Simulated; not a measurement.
Starting structure for the (111) surface of germanium, from a spin-polarised start, 2x2 cell from a buckled start (bottom of the slab: 4 H on 4 bottom sites).

```yaml
crystal:
  lattice:
    - [8.14587, 0.00000, 0.00000]
    - [-4.07294, 7.05453, 0.00000]
    - [0.00000, 0.00000, 29.00000]
  atoms:
    - { symbol: Ge, position: [0.00000, 0.00000, 0.33641] }
    - { symbol: Ge, position: [0.50000, 0.00000, 0.33641] }
    - { symbol: Ge, position: [0.00000, 0.50000, 0.33641] }
    - { symbol: Ge, position: [0.50000, 0.50000, 0.33641] }
    - { symbol: Ge, position: [0.16667, 0.33333, 0.36508] }
    - { symbol: Ge, position: [0.66667, 0.33333, 0.36508] }
    - { symbol: Ge, position: [0.16667, 0.83333, 0.36508] }
    - { symbol: Ge, position: [0.66667, 0.83333, 0.36508] }
    - { symbol: Ge, position: [0.16667, 0.33333, 0.45109] }
    - { symbol: Ge, position: [0.66667, 0.33333, 0.45109] }
    - { symbol: Ge, position: [0.16667, 0.83333, 0.45109] }
    - { symbol: Ge, position: [0.66667, 0.83333, 0.45109] }
    - { symbol: Ge, position: [0.33333, 0.16667, 0.47976] }
    - { symbol: Ge, position: [0.83333, 0.16667, 0.47976] }
    - { symbol: Ge, position: [0.33333, 0.66667, 0.47976] }
    - { symbol: Ge, position: [0.83333, 0.66667, 0.47976] }
    - { symbol: Ge, position: [0.33333, 0.16667, 0.56576] }
    - { symbol: Ge, position: [0.83333, 0.16667, 0.56576] }
    - { symbol: Ge, position: [0.33333, 0.66667, 0.56576] }
    - { symbol: Ge, position: [0.83333, 0.66667, 0.56576] }
    - { symbol: Ge, position: [0.00000, 0.00000, 0.59443] }
    - { symbol: Ge, position: [0.50000, 0.00000, 0.59443] }
    - { symbol: Ge, position: [0.00000, 0.50000, 0.59443] }
    - { symbol: Ge, position: [0.50000, 0.50000, 0.59443] }
    - { symbol: Ge, position: [0.00000, 0.00000, 0.68043] }
    - { symbol: Ge, position: [0.50000, 0.00000, 0.68043] }
    - { symbol: Ge, position: [0.00000, 0.50000, 0.68043] }
    - { symbol: Ge, position: [0.50000, 0.50000, 0.68043] }
    - { symbol: Ge, position: [0.16667, 0.33333, 0.70910] }
    - { symbol: Ge, position: [0.66667, 0.33333, 0.70910] }
    - { symbol: Ge, position: [0.16582, 0.83900, 0.70393] }
    - { symbol: Ge, position: [0.67493, 0.83759, 0.71772] }
    - { symbol: H, position: [0.00000, 0.00000, 0.28228] }
    - { symbol: H, position: [0.50000, 0.00000, 0.28228] }
    - { symbol: H, position: [0.00000, 0.50000, 0.28228] }
    - { symbol: H, position: [0.50000, 0.50000, 0.28228] }
```

Method: PBE (plane waves to 420 eV, PAW).

Slab: 36 atoms, 12.6 Å thick at the start with caps and adatoms (thin: gaps and levels are the slab's own); k 4x4x1, smearing 0.025 eV, dipole-corrected; 8 atoms held, the rest relaxed; no symmetry held; spin-polarised from one start with parallel moments (other orders not tried), no spin-orbit, no U. Held atoms (counted from 1): 1, 2, 3, 4, 5, 6, 7, 8.

**Question.** Which atoms move most when this structure relaxes, how far, and what energy is gained?

**Answer.** the energy falls by 0.40 eV. In PBE it lies 0.07 eV a 1x1 cell over the lowest computed structure of the same composition (2x2 cell from a buckled start). Moves over a fifth of the largest (Å, atoms counted from 1):

```csv
atom,Δx,Δy,Δz
Ge31,0.03,0.01,-0.43
Ge32,-0.05,-0.05,0.25
Ge25,-0.16,-0.04,0.04
Ge26,0.16,-0.04,0.04
Ge28,0.00,0.17,0.02
Ge29,0.07,0.00,-0.13
Ge30,-0.07,0.00,-0.13
```

Path of the relaxation:

```
step  E − E_final (eV)  largest force component (eV/Å)
----  ----------------  ------------------------------
1                0.404                           0.817
2                0.126                           0.599
3                0.050                           0.385
4                0.008                           0.103
5                0.002                           0.042
7                0.000                           0.006
```
